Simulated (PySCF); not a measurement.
PySCF 2.14.0, WB97X/def2-svpd: imidazole (c1c[nH]cn1), 9 atoms. The geometry is a generated start, not checked to be a minimum at this level.

- task: energy
- method: wb97x
- basis: def2-svpd
- mol.max_memory: 7000 MB
- mf.init_guess: minao (default)
- mf.DIIS: CDIIS (default)
- mf.diis_space: 8 (default)
- mf.conv_tol: 1e-09 (default)
- mf.grids.level: 3 (default)
- basis functions (reference run): 132
- grid points (reference run): 109392

```xyz
9

C     -0.8020    -0.9294     0.0746
C     -0.8857     0.4038    -0.2018
N      0.3939     0.8784    -0.1195
C      1.1798    -0.1801     0.1961
N      0.4896    -1.2762     0.3181
H     -1.5868    -1.6578     0.1124
H     -1.7169     1.0350    -0.4390
H      0.6871     1.8303    -0.2687
H      2.2409    -0.1041     0.3276
```

The reference run uses exact four-centre integrals. One run each, on a shared machine, so no times are given.

Settings tried, all else as in the reference:
- COSX exchange (sgx_fit, pjs) with fitted J, mf.with_df.grids_level_i = 1, mf.with_df.grids_level_f = 1
- density fitting, auxbasis = autoaux
- COSX exchange (sgx_fit, pjs) with fitted J, mf.with_df.grids_level_i = 1, mf.with_df.grids_level_f = 3
- COSX exchange (sgx_fit, pjs) with fitted J, mf.with_df.grids_level_i = 1, mf.with_df.grids_level_f = 4
- density fitting of J alone, exact K
- density fitting, auxbasis = def2-universal-jfit
- COSX exchange (sgx_fit, pjs) with fitted J, mf.with_df.grids_level_i = 1, mf.with_df.grids_level_f = 2 (default)
- density fitting

Sort the settings: which keep to the reference within 1.0 meV/atom in energy, and which don't?

Within it: density fitting, auxbasis = autoaux; density fitting; COSX exchange (sgx_fit, pjs) with fitted J, mf.with_df.grids_level_i = 1, mf.with_df.grids_level_f = 3; COSX exchange (sgx_fit, pjs) with fitted J, mf.with_df.grids_level_i = 1, mf.with_df.grids_level_f = 4; density fitting of J alone, exact K; COSX exchange (sgx_fit, pjs) with fitted J, mf.with_df.grids_level_i = 1, mf.with_df.grids_level_f = 2 (default); COSX exchange (sgx_fit, pjs) with fitted J, mf.with_df.grids_level_i = 1, mf.with_df.grids_level_f = 1. Outside: density fitting, auxbasis = def2-universal-jfit.

```json
[
 {"setting": "density fitting, auxbasis = autoaux", "energy against the reference": "−0.015 meV/atom"},
 {"setting": "density fitting", "energy against the reference": "−0.10 meV/atom"},
 {"setting": "COSX exchange (sgx_fit, pjs) with fitted J, mf.with_df.grids_level_i = 1, mf.with_df.grids_level_f = 3", "energy against the reference": "−0.22 meV/atom"},
 {"setting": "COSX exchange (sgx_fit, pjs) with fitted J, mf.with_df.grids_level_i = 1, mf.with_df.grids_level_f = 4", "energy against the reference": "−0.22 meV/atom"},
 {"setting": "density fitting of J alone, exact K", "energy against the reference": "−0.22 meV/atom"},
 {"setting": "COSX exchange (sgx_fit, pjs) with fitted J, mf.with_df.grids_level_i = 1, mf.with_df.grids_level_f = 2 (default)", "energy against the reference": "−0.22 meV/atom"},
 {"setting": "COSX exchange (sgx_fit, pjs) with fitted J, mf.with_df.grids_level_i = 1, mf.with_df.grids_level_f = 1", "energy against the reference": "−0.22 meV/atom"},
 {"setting": "density fitting, auxbasis = def2-universal-jfit", "energy against the reference": "+1.6 meV/atom"}
]
```

Total energies are compared; such shifts often cancel in part in energy differences. sgx_fit (COSX, pjs=True) fits J as well, so its difference is the sum of the grid's shift in exchange and the fit's in Coulomb. def2-universal-jfit is made for Coulomb alone and misses functions that exchange needs. Also tried and not ranked: density fitting, auxbasis = def2-universal-jkfit (same energy as a listed run). The tolerance is a choice made for this comparison.
